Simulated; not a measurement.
This input is the reference run, ZrSe₂ in the CdI2 type structure (space group P-3m1, No. 164; layered, stacked along the Cartesian z axis), computed with Kohn–Sham DFT with the r2SCAN+rVV10 functional, run with PAW and 500 eV plane waves, no spin-orbit coupling:

Input:
```yaml
crystal:
  lattice:
    - [3.7885204404, 0, 0]
    - [-1.8942602202, 3.2809549441, 0]
    - [0, 0, 6.1820985402]
  atoms:
    - { symbol: Zr, position: [0, 0, 0] }
    - { symbol: Se, position: [0.3333333333, 0.6666666667, 0.2537141475] }
    - { symbol: Se, position: [0.6666666667, 0.3333333333, 0.7462858525] }
basis: { ecutwfc: 500, ecutrho_ratio: 4, xc_grid: 4, fft_grid_basis: typed }
kpoints: { mp_grid: { grid: [10, 10, 6] } }
hamiltonian:
  xc: r2scan
  dispersion: rvv10
  pseudopotentials: { kind: paw }
scf: { occupations: { method: fermi_dirac, width: 0.05 }, convergence: { dr2_threshold: 0.0000000003 } }
output: { forces: true, stress: true }
checkpoint: { write: state.ck, write_every: 1000 }
```

Question: Write the input for this change: a free-standing slab of 3 layers (9 atoms, 3 a layer) is cut normal to the stacking axis, with 15 Å of vacuum and the in-plane cell relaxed.

Answer: 
Input:
```yaml
crystal:
  lattice:
    - [3.7885204404, 0, 0]
    - [1.8942602202, 3.2809549441, 0]
    - [0, 0, 30.5011688022]
  atoms:
    - { symbol: Se, position: [0.6666666667, 0.6666666667, 0.2458922164] }
    - { symbol: Zr, position: [0, 0, 0.2973160117] }
    - { symbol: Se, position: [0.3333333333, 0.3333333333, 0.348739807] }
    - { symbol: Se, position: [0.6666666667, 0.6666666667, 0.4485762047] }
    - { symbol: Zr, position: [0, 0, 0.5] }
    - { symbol: Se, position: [0.3333333333, 0.3333333333, 0.5514237953] }
    - { symbol: Se, position: [0.6666666667, 0.6666666667, 0.651260193] }
    - { symbol: Zr, position: [0, 0, 0.7026839883] }
    - { symbol: Se, position: [0.3333333333, 0.3333333333, 0.7541077836] }
basis: { ecutwfc: 500, ecutrho_ratio: 4, xc_grid: 4, fft_grid_basis: typed }
kpoints: { mp_grid: { grid: [10, 10, 1] } }
hamiltonian:
  xc: r2scan
  dispersion: rvv10
  pseudopotentials: { kind: paw }
scf: { occupations: { method: fermi_dirac, width: 0.05 } }
relax: { f_tol: 0.01, max_steps: 60, cell: { stress_tol: 0.02, fix: [c, alpha, beta] } }
output: { forces: true, stress: true }
checkpoint: { write: state.ck, write_every: 1000 }
```
This is the input that was run; other choices of cell and start would serve too.

Whether these cells are dynamically stable was not tested.
